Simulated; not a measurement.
Starting geometry of a relaxation of a model of amorphous W30N20, as a machine-learned potential (CHGNet) left it. It is a model cell: composition and starting density were chosen by hand, and all elements were melted together. Formal charges leave 120 electrons over.

```
CELL_PARAMETERS angstrom
      8.56715     0.00000     0.00000
      0.00000     8.56715     0.00000
      0.00000     0.00000     8.56715
ATOMIC_POSITIONS crystal
  W  0.27066 0.01458 0.69419
  W  0.95319 0.56566 0.37399
  W  0.24975 0.05819 0.03486
  W  0.95613 0.57567 0.69751
  W  0.60072 0.03523 0.07441
  W  0.26657 0.63349 0.55008
  W  0.36225 0.86463 0.29337
  W  0.74933 0.32310 0.55326
  W  0.98942 0.55308 0.02696
  W  0.53210 0.52756 0.41535
  W  0.74421 0.33344 0.20511
  W  0.91864 0.08814 0.69505
  W  0.78524 0.05323 0.35360
  W  0.67430 0.30179 0.87387
  W  0.02481 0.82356 0.18013
  W  0.44189 0.80519 0.93495
  W  0.16965 0.30944 0.22058
  W  0.09331 0.31858 0.53085
  W  0.73120 0.80323 0.51636
  W  0.60127 0.58307 0.72838
  W  0.92858 0.10158 0.03935
  W  0.48703 0.19889 0.35302
  W  0.59080 0.05768 0.66030
  W  0.05122 0.86050 0.49273
  W  0.78089 0.80810 0.89823
  W  0.10192 0.30997 0.86272
  W  0.10044 0.82190 0.85828
  W  0.40250 0.32483 0.65658
  W  0.64249 0.71946 0.18794
  W  0.44818 0.47937 0.08843
  N  0.11008 0.08467 0.53530
  N  0.95833 0.20315 0.26413
  N  0.30913 0.19029 0.84269
  N  0.53532 0.26094 0.09453
  N  0.54880 0.96710 0.43299
  N  0.60040 0.81984 0.72857
  N  0.75639 0.56280 0.53533
  N  0.91204 0.82295 0.69071
  N  0.81132 0.56093 0.18271
  N  0.21141 0.46791 0.05161
  N  0.24239 0.81600 0.07323
  N  0.30390 0.77100 0.73647
  N  0.79985 0.90801 0.14164
  N  0.29006 0.09596 0.26431
  N  0.16738 0.70554 0.34387
  N  0.18665 0.46710 0.70284
  N  0.73969 0.06102 0.86841
  N  0.47214 0.44592 0.86170
  N  0.32239 0.38150 0.42218
  N  0.88221 0.33865 0.98237
```

The numbers are results of PBE, scalar-relativistic without spin-orbit coupling (plane waves to 420 eV, PAW), not measurements. Sampling: one k-point at (1/4, 1/4, 1/4); Fermi-Dirac width 0.1 eV; no spin polarisation. One k-point is coarse where levels lie close to the Fermi energy, as here: forces can move by some tenths of an eV/Å on a denser mesh. The cell may change its volume and shape.

Cut-offs for bonds: W-W 3.04 Å, W-N 2.54 Å, N-N 1.70 Å. Two cations that share two anions don't count as bonded, nor two that share one unless they lie closer than W-W 2.95 Å.

Problem. What does the relaxation do?

Solution. The energy falls by 83 meV/atom in 29 steps, and the largest force component goes from 1.71 to 0.027 eV/Å. Self-consistency was reached. The volume changes by -0.0 %, to 628.5 Å³ (the energy change holds a step of up to some meV/atom where a fresh plane-wave basis is taken at the new cell). The cell's shape changes far more than its volume: the cubic cell ends with the vectors (8.25, 0.00, -0.45), (0.00, 8.78, -0.04) and (-0.45, -0.04, 8.70) Å. Stress components of up to 0.02 GPa stay. Mean coordination at one set of cut-offs (metal atoms count anions alone where O, N, F or Cl are present): W 3.23 to 3.20, N 4.85 to 4.80.

Problem. How do the atoms move (Å, apart from the cell's own change and a common shift)?

Solution. 
```csv
atom,dx,dy,dz
W14,0.50,0.38,-0.52
W1,0.37,-0.42,0.12
N42,0.13,-0.42,0.34
W16,-0.06,-0.20,0.47
W20,-0.33,0.36,0.15
N36,-0.20,0.38,-0.21
N37,-0.05,0.11,-0.46
W11,0.39,-0.19,0.13
N39,-0.35,-0.23,-0.13
N49,0.03,-0.39,0.15
W23,0.24,0.27,-0.20
N46,-0.28,-0.15,-0.20
N31,0.27,-0.10,0.24
W10,-0.37,0.00,0.00
N48,0.35,-0.07,0.01
W8,-0.01,0.25,-0.25
W19,-0.35,-0.06,-0.03
N32,0.23,-0.25,0.09
W18,-0.20,-0.23,-0.17
W22,0.16,0.13,-0.22
W9,-0.30,0.04,-0.02
W6,-0.17,-0.09,0.23
W24,-0.10,-0.01,0.28
W12,0.25,-0.04,0.09
W4,-0.26,0.00,-0.03
W3,-0.06,0.01,-0.26
N34,0.24,0.05,0.10
N44,0.07,-0.01,-0.25
N35,-0.15,0.21,0.03
W28,0.03,-0.13,0.22
W29,0.20,0.13,0.09
W25,-0.14,0.21,-0.05
N45,0.03,0.13,0.19
N50,0.14,-0.09,0.15
W2,-0.05,0.17,-0.14
N47,-0.01,0.22,0.00
N38,-0.18,-0.05,0.00
W26,-0.07,0.17,0.00
W17,0.17,0.00,0.06
W30,-0.02,-0.12,0.11
W13,0.07,-0.10,0.09
W5,0.00,0.07,-0.13
N43,0.02,0.12,-0.08
N41,-0.13,0.03,0.04
W27,-0.04,-0.11,0.01
W7,-0.03,0.07,-0.04
N40,-0.07,-0.03,0.01
W21,0.06,0.00,-0.02
W15,0.01,-0.01,0.06
N33,0.01,-0.01,-0.03
```
